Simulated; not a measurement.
# A computed series for SiO2: pressure series

Start from SiO2 in the rutile structure (space group P4_2/mnm, No. 136).

Space group P4₂/mnm (No. 136); a = 4.2359 Å, b = 4.2359 Å, c = 2.6899 Å, α = 90.00°, β = 90.00°, γ = 90.00°

```csv
atom,site,symmetry,x,y,z
Si,2a,m.mm,0.0000,0.0000,0.0000
O,4g,m.2m,0.1930,0.1930,0.5000
```

Cell and atoms are relaxed at each pressure.

The values are results of an electronic-structure code, PBE, PAW, cutoff 420 eV, spin-orbit coupling left out, earlier PAW set, not measurements.

```json
[
 {"variant": "base", "hole mass": "1.9 mₑ along c, 1.1 mₑ across (at Γ)", "band gap": "5.05 eV", "width of the top valence band": "2.56 eV"},
 {"variant": "pressure −2 GPa", "hole mass": "2.0 mₑ along c, 1.1 mₑ across (at Γ)", "band gap": "4.94 eV", "width of the top valence band": "2.54 eV"},
 {"variant": "pressure −1 GPa", "hole mass": "2.0 mₑ along c, 1.1 mₑ across (at Γ)", "band gap": "5.00 eV", "width of the top valence band": "2.55 eV"},
 {"variant": "pressure 3 GPa", "hole mass": "1.9 mₑ along c, 1.1 mₑ across (at Γ)", "band gap": "5.21 eV", "width of the top valence band": "2.59 eV"},
 {"variant": "pressure 7 GPa", "hole mass": "1.8 mₑ along c, 1.1 mₑ across (at Γ)", "band gap": "5.42 eV", "width of the top valence band": "2.64 eV"},
 {"variant": "pressure 15 GPa", "hole mass": "1.7 mₑ along c, 1.1 mₑ across (at Γ)", "band gap": "5.82 eV", "width of the top valence band": "2.72 eV"},
 {"variant": "pressure 30 GPa", "hole mass": "–", "band gap": "6.50 eV", "width of the top valence band": "2.85 eV"},
 {"variant": "pressure 50 GPa", "hole mass": "1.4 mₑ along c, 1.0 mₑ across (at Γ)", "band gap": "6.90 eV", "width of the top valence band": "3.01 eV"},
 {"variant": "pressure 75 GPa", "hole mass": "1.3 mₑ along c, 1.0 mₑ across (at Γ)", "band gap": "6.98 eV", "width of the top valence band": "3.18 eV"},
 {"variant": "pressure 100 GPa", "hole mass": "–", "band gap": "…", "width of the top valence band": "…"}
]
```

What belongs in the blanks?


- pressure 100 GPa, band gap: 7.03 eV
- pressure 100 GPa, width of the top valence band: 3.34 eV

Load acts through the strain it causes; cell and atoms are relaxed under it. Masses are band curvatures over ±0.01 Å⁻¹ around the edge. No phonon test of stability was made. No other phases were tried under pressure: the cell stays rutile throughout, whereas real stishovite distorts to the CaCl₂-type structure at the high end of this range.
